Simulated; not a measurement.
A self-consistent single point of SiO₂ (P3_121, 9 atoms in the cell) with the unnamed code.

Level of theory: PBE0, PAW files made with PBE (plane waves; the unnamed code).

```
SiO2
1.0
    4.89875     0.00000     0.00000
   -2.44937     4.24244     0.00000
    0.00000     0.00000     5.41338
Si O
3 6
Direct
  0.53109   0.53109   0.00000
  0.46891   0.00000   0.33333
  0.00000   0.46891   0.66667
  0.26922   0.41339   0.78489
  0.58661   0.85583   0.11822
  0.14417   0.73078   0.45156
  0.41339   0.26922   0.21511
  0.85583   0.58661   0.88178
  0.73078   0.14417   0.54844
```

Reference input (self-consistent single point, DFT, HSE06, plane waves, PAW files made with PBE): basis.ecutwfc = 30.9 Ry; kpoints.mp_grid.grid = 4 4 3; hamiltonian.xc = hse06; hamiltonian.pseudopotentials = {kind: paw} (the program's default PAW files); scf.occupations.method = fixed. This run's input differs from it in these lines:

Unnamed-code input:
```diff
@@ -20,3 +20,3 @@
 hamiltonian:
-  xc: hse06
+  xc: pbe0
   pseudopotentials: { paw: { folder: ./paw }, kind: paw }
```

Output, abridged:

```
   [... inner SCF lines left out ...]
SCF 1 stopped early in 5 iterations: F = -5322.149208 eV  dr2 = 1.31e-3
Functional: x = 0.75 pbe(κ = 0.804, μ = 0.2195149727645171) + 0.25 exact, c = pbe(β = 0.06672455060314922)
Exchange kernel: α = 0.2500, full range, Wigner–Seitz truncation, v(0) = 10588.1674 eV·Å³, q-mesh 4×4×3, nearest image of the exchange supercell L = 16.24 Å, …
SCF 2 stopped early in 6 iterations: F = -5324.318097 eV  dr2 = 7.18e-7
hybrid outer 1: dexx = +2.019e-2 eV, tail = 3.57e-5 eV
Exchange kernel: α = 0.2500, full range, Wigner–Seitz truncation, v(0) = 10588.1674 eV·Å³, q-mesh 4×4×3, nearest image of the exchange supercell L = 16.24 Å, …
SCF 3 converged in 4 iterations: F = -5324.318373 eV  dr2 = 6.78e-9
hybrid outer 2: dexx = +4.508e-7 eV, tail = 2.56e-8 eV, Δε = 1.14e-3 eV (about 3.63e-5 eV left of the loop's levels), ΔF = 1.16e-3 eV/Å (tail 2.84e-4)
hybrid SCF converged: 2 outer / 10 inner (+5 warm-up), last move |dexx| = 4.51e-7 eV, tail = 2.56e-8 eV
Stability not checked (fock_operator)
Free energy (F): -5324.318373 eV
Frozen-core exchange: fock
Internal energy: -5324.318373 eV  (E = F + TS)
E sigma→0 (E₀):  -5324.318373 eV
Fermi energy:    0.786834 eV
--- Forces (eV/Å), atoms counted from 1 ---
  atom   1  Si    -0.00389298    -0.00674284    -0.00000000
  atom   2  Si     0.00778596    -0.00000000    -0.00000000
  atom   3  Si    -0.00389298     0.00674284     0.00000000
  atom   4  O      0.01581377    -0.04538923    -0.02700012
   [... lines left out ...]
  atom   9  O      0.03140134    -0.03638974     0.02700012
--- Stress (GPa, compression-positive) ---
        2.246720       0.000000       0.000000
        0.000000       2.246720       0.000000
        0.000000       0.000000       1.932945
  P = ⅓ Tr σ = 2.1421 GPa (21.421 kbar)
  The stress holds the Pulay correction. Without it, at fixed plane waves, as pw.x and ABINIT print it: P = 1.9180 GPa
```

The run converged, with 15 iterations in all over 3 SCF loops. Against the reference run the pressure goes from 2.27 to 2.14 GPa, the largest force goes from 0.062 to 0.055 eV/Å and the gap on the mesh goes from 7.887 to 8.652 eV.

The starting cell comes from a database of computed structures (which also holds hypothetical and non-ambient phases and stackings), without a prior relaxation at this level. Its lattice was rescaled by a random factor within 2.5 % of one. The unnamed code's pressure includes its estimate of the finite-basis (Pulay) stress.

Cost on one core of a shared machine: roughly 30 s.
